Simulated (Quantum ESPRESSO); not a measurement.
A working Quantum ESPRESSO input for LaH₂ (P1, 3 atoms in the cell) (DFT, LDA (PZ), plane waves, GBRV 1.5 ultrasoft (LDA) pseudopotentials):

```fortran
&CONTROL
  calculation = 'scf',
  prefix = 'lah2',
  outdir = './tmp',
  pseudo_dir = './',
  verbosity = 'high',
  tprnfor = .true.,
  tstress = .true.,
/
&SYSTEM
  ibrav = 0,
  nat = 3,
  ntyp = 2,
  ecutwfc = 40,
  ecutrho = 200,
  occupations = 'smearing',
  smearing = 'marzari-vanderbilt',
  degauss = 0.0147,
/
&ELECTRONS
  conv_thr = 1.0d-10,
  mixing_beta = 0.3,
/
ATOMIC_SPECIES
H      1.0080  h_lda_v1.4.uspp.F.UPF
La   138.9055  la_lda_v1.uspp.F.UPF
ATOMIC_POSITIONS {crystal}
H     0.24077600    0.24700500    0.25751900
H     0.75167400    0.75240200    0.75579600
La    0.00755000    0.00059300   -0.01331400
K_POINTS {automatic}
5 5 5  0 0 0
CELL_PARAMETERS {angstrom}
   0.00000000     2.82300000     2.82300000
   2.82300000     0.00000000     2.82300000
   2.82300000     2.82300000     0.00000000
```

The run converged in 21 iterations: free energy E − TS -1423.8520 eV; Fermi level (on the code's own zero) 9.17 eV; pressure -2.81 GPa; largest force (vector length) 0.324 eV/Å. Each of these slips is then made, one at a time:

(1) The line is moved from `&ELECTRONS` to `&SYSTEM`:
```diff
+  mixing_beta = 0.3,
-  mixing_beta = 0.3,
```

(2) A line is added in `&SYSTEM`:
```diff
+  nbnd = 6,
```

**Question.** What happens in each case?

**Answer.** 
(1) A keyword in the wrong namelist. The program stopped before any SCF iteration.
```
Error in routine  read_namelists (1):
bad line in namelist &system: "  mixing_beta = 0.3," (error could be in the previous line)
```

(2) Too few bands. The program stopped before any SCF iteration.
```
Error in routine setup (1):
too few bands
```

The starting cell comes from a database of published, mostly measured structures (it also holds non-ambient and calculated ones), without a prior relaxation at this level. Its atoms were displaced at random from the sites of space group no. 225.

Left out of this page: 4 runs of the series outside the window shown, repeating another row's setting, or not comparable.
